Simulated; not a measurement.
Input for (BaO)3/(AgCl)7 rock salt (001) superlattice on BaO:

Input:
```yaml
crystal:
  lattice:
    - [3.941202294, 0.0, 0.0]
    - [0.0, 3.941202294, 0.0]
    - [0.0, 0.0, 27.868583876]
  atoms:
    - { symbol: Ba, position: [0.0, 0.0, 0.0] }
    - { symbol: O, position: [0.5, 0.5, 0.0] }
    - { symbol: Ba, position: [0.5, 0.5, 0.1] }
    - { symbol: O, position: [0.0, 0.0, 0.1] }
    - { symbol: Ba, position: [0.0, 0.0, 0.2] }
    - { symbol: O, position: [0.5, 0.5, 0.2] }
    - { symbol: Ag, position: [0.5, 0.5, 0.3] }
    - { symbol: Cl, position: [0.0, 0.0, 0.3] }
    - { symbol: Ag, position: [0.0, 0.0, 0.4] }
    - { symbol: Cl, position: [0.5, 0.5, 0.4] }
    - { symbol: Ag, position: [0.5, 0.5, 0.5] }
    - { symbol: Cl, position: [0.0, 0.0, 0.5] }
    - { symbol: Ag, position: [0.0, 0.0, 0.6] }
    - { symbol: Cl, position: [0.5, 0.5, 0.6] }
    - { symbol: Ag, position: [0.5, 0.5, 0.7] }
    - { symbol: Cl, position: [0.0, 0.0, 0.7] }
    - { symbol: Ag, position: [0.0, 0.0, 0.8] }
    - { symbol: Cl, position: [0.5, 0.5, 0.8] }
    - { symbol: Ag, position: [0.5, 0.5, 0.9] }
    - { symbol: Cl, position: [0.0, 0.0, 0.9] }
basis:
  ecutwfc: 420
  ecutrho_ratio: 4
  xc_grid: 2
kpoints:
  mp_grid: { grid: [6, 6, 1] }
hamiltonian:
  xc: pbe
  dispersion: none
  pseudopotentials: { kind: paw }
scf:
  n_extra_bands: 18
  occupations: { method: fermi_dirac, width: 0.01 }
output:
  forces: true
  stress: true
  eigenstates:
    kpoints:
      - [0, 0, 0]
      - [0, 0, 0.5]
      - [0.5, 0.5, 0]
      - [0.5, 0, 0]
      - [0, 0.5, 0]
    e_range: [-4.0, 6.0]
    localisation: true
relax:
  f_tol: 0.02
  max_steps: 60
  cell: { fix: [a, b, angles], stress_tol: 0.08 }
```

Computed with PBE (plane waves to 420 eV, PAW). Scalar-relativistic, without spin–orbit coupling. Its k-point mesh 6×6×1, Fermi–Dirac width 0.01 eV.

**Question.** What does the end of the output print (band table and long remarks left out, numbers rounded to eight decimals)?

**Answer.** 
```
SCF converged after 7 iterations
Free energy (F): -80255.066635 eV
Harris-Foulkes:  -80255.066635 eV  (|F-HF|=1.46e-11)
Internal energy: -80255.066635 eV  (E = F + TS)
E sigma→0 (E₀):  -80255.066635 eV
Fermi energy:    8.546504 eV
--- Per-component energies (eV) ---
  E_band       = -2649.626011
  E_kinetic    = 5852.554672
  E_local      = -33934.199959  (includes V_loc(G=0)·N_el)
  E_nonlocal   = 1102.311129
  E_hartree    = 15305.259502
  E_xc         = -2759.451189
  E_vxc        = -3173.441034  (∫ρ·V_xc dr)
  E_paw        = -48102.826565  (= ΣΔE_a)
  E_vpaw       = -3107.380076  (= ΣTr[D̂ρ^β])
  E_aug_tail   = 0.009935  (compensation charges beyond the density's cutoff)
  E_ewald      = -17718.724160
  E_smearing   = 0.000000  (= −TS)
  E_closure    = 0.000000  (closes the sum)
  Σ components = -80255.066635   (vs F -80255.066635, Δ=0.00e0)
--- Forces (eV/Å), atoms counted from 1 ---
  atom   1  Ba     0.00000000     0.00000000     0.00004149
  atom   2  O     0.00000000     0.00000000     0.00028436
  atom   3  Ba     0.00000000    0.00000000     0.00000000
  atom   4  O      0.00000000     0.00000000     0.00000000
  atom   5  Ba     0.00000000     0.00000000    -0.00004149
  atom   6  O     0.00000000     0.00000000    -0.00028436
  atom   7  Ag     0.00000000     0.00000000     0.00002866
  atom   8  Cl    0.00000000     0.00000000    -0.00154421
  atom   9  Ag    0.00000000     0.00000000     0.00033649
  atom  10  Cl     0.00000000     0.00000000     0.00047238
  atom  11  Ag     0.00000000     0.00000000     0.00003115
  atom  12  Cl     0.00000000     0.00000000    -0.00014001
  atom  13  Ag     0.00000000     0.00000000     0.00000000
  atom  14  Cl     0.00000000     0.00000000     0.00000000
  atom  15  Ag     0.00000000     0.00000000    -0.00003115
  atom  16  Cl     0.00000000     0.00000000     0.00014001
  atom  17  Ag    0.00000000     0.00000000    -0.00033649
  atom  18  Cl     0.00000000     0.00000000    -0.00047238
  atom  19  Ag     0.00000000     0.00000000    -0.00002866
  atom  20  Cl     0.00000000     0.00000000     0.00154421
  max |Σ_I F_I| component: 1.61e-27 eV/Å
--- Stress (GPa, compression-positive) ---
       -0.362175       0.000000       0.000000
        0.000000      -0.362175       0.000000
        0.000000       0.000000       0.032418
  P = ⅓ Tr σ = -0.2306 GPa (-2.306 kbar)
--- Relaxed structure (9 steps of the walk, 8 accepted, 1 SCFs on fresh bases) ---
  F+E_penalty+E_count = -80255.06663466 eV   max|allowed force component| = 1.544e-3 eV/Å   (the final SCF, on the basis selected at the relaxed cell)
  cell:  # Å, volume = 442.2036 Å³
    - [3.94120229, 0.0, 0.0]
    - [0.0, 3.94120229, 0.0]
    - [0.0, 0.0, 28.46851441]
  atoms:
    - { symbol: Ba, position: [0.0, 0.0, 0.00208141] }
    - { symbol: O, position: [0.5, 0.5, 0.00483860] }
    - { symbol: Ba, position: [0.5, 0.5, 0.10000000] }
    - { symbol: O, position: [0.0, 0.0, 0.10000000] }
    - { symbol: Ba, position: [0.0, 0.0, 0.19791859] }
    - { symbol: O, position: [0.5, 0.5, 0.19516140] }
    - { symbol: Ag, position: [0.5, 0.5, 0.27933140] }
    - { symbol: Cl, position: [0.0, 0.0, 0.30389203] }
    - { symbol: Ag, position: [0.0, 0.0, 0.40392846] }
    - { symbol: Cl, position: [0.5, 0.5, 0.39935677] }
    - { symbol: Ag, position: [0.5, 0.5, 0.49923249] }
    - { symbol: Cl, position: [0.0, 0.0, 0.50121714] }
    - { symbol: Ag, position: [0.0, 0.0, 0.60000000] }
    - { symbol: Cl, position: [0.5, 0.5, 0.60000000] }
    - { symbol: Ag, position: [0.5, 0.5, 0.70076751] }
    - { symbol: Cl, position: [0.0, 0.0, 0.69878286] }
    - { symbol: Ag, position: [0.0, 0.0, 0.79607154] }
    - { symbol: Cl, position: [0.5, 0.5, 0.80064323] }
    - { symbol: Ag, position: [0.5, 0.5, 0.92066860] }
    - { symbol: Cl, position: [0.0, 0.0, 0.89610797] }
```

Cost: around 5 core-minutes (rough).
